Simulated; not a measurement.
Start of a relaxation of rock-salt ZrN (0 0 1) on zinc-blende InAs (0 0 1) (film strained to the substrate, started from cuts of the bulks and a machine-learned relaxation), prepared with a machine-learned potential:

```xyz
27
Lattice="4.3739 0.0000 0.0152 0.0000 4.3739 -0.0110 -0.2697 -1.5268 27.7687" Properties=species:S:1:pos:R:3 pbc="T T T"
As     0.0356     2.1568     4.4827
As     2.3154    -0.0969     1.3486
As     0.0330     2.1603    10.5975
As     2.2126    -0.0215     7.5534
As    -0.1302     2.3458    16.8062
As     2.2083    -0.0192    13.6685
In     0.0275    -0.0180     6.0042
In     2.2281     2.0825     2.9444
In     0.0374    -0.0257    12.1444
In     2.2225     2.1671     9.0752
In     2.0363     2.1667    15.2015
N      3.3898    -0.4345    21.6173
N      1.1930     1.7574    21.6138
N      1.2445    -0.4226    19.4804
N      3.3762     1.7184    19.5503
N      3.3692    -0.3759    26.4201
N      1.1330     1.7580    26.3836
N      1.1754    -0.4167    24.3017
N      3.3528     1.7789    24.3190
Zr     1.2002    -0.4298    21.7283
Zr     3.3803     1.7548    21.7573
Zr     3.4260    -0.4607    19.1059
Zr     1.2095     1.7514    19.1847
Zr     1.1687    -0.4123    26.7598
Zr     3.3313     1.8025    26.7744
Zr     3.3622    -0.4102    24.1809
Zr     1.1686     1.7712    24.1607
```

Calculation: PBE (plane waves to 420 eV, PAW). Spin–orbit coupling is left out; the runs are not spin-polarised. Its k-point mesh 7×7×1, Fermi–Dirac width 0.05 eV.

Held fixed: cell quantities a, b, gamma; free forces relaxed under 0.04 eV/Å.

What does it relax into, and how much energy is released?

The energy falls by 0.797 eV, and the end has space group P1.

```xyz
27
Lattice="4.3738 -0.0001 -0.0334 0.0000 4.3740 -0.0001 -0.5781 -1.4578 27.7346" Properties=species:S:1:pos:R:3 pbc="T T T"
As    -0.4053     1.9994     4.4119
As     1.7595    -0.3048     1.2273
As    -0.3562     1.9826    10.6025
As     1.8079    -0.2075     7.4914
As    -0.3942     1.9772    16.8581
As     1.8746    -0.2039    13.6817
In    -0.3911    -0.1842     5.9615
In     1.7693     1.8228     2.8612
In    -0.3216    -0.2043    12.1501
In     1.8181     1.9789     9.0392
In     1.7273     1.9831    15.2203
N      3.3055    -0.2138    21.7413
N      1.1133     1.9749    21.6567
N      1.1389    -0.2102    19.3601
N      3.2594     1.9741    19.5188
N      3.3459    -0.1727    26.4619
N      1.1603     1.9395    26.2786
N      1.1367    -0.2191    24.1822
N      3.3265     1.9749    24.1164
Zr     1.1233    -0.2147    21.7819
Zr     3.2989     1.9760    21.6902
Zr     3.3592    -0.2099    18.7890
Zr     1.0920     1.9758    19.3907
Zr     1.1595    -0.2193    26.4650
Zr     3.3501     2.0373    26.9680
Zr     3.3263    -0.2101    24.1257
Zr     1.1356     1.9660    24.0806
```
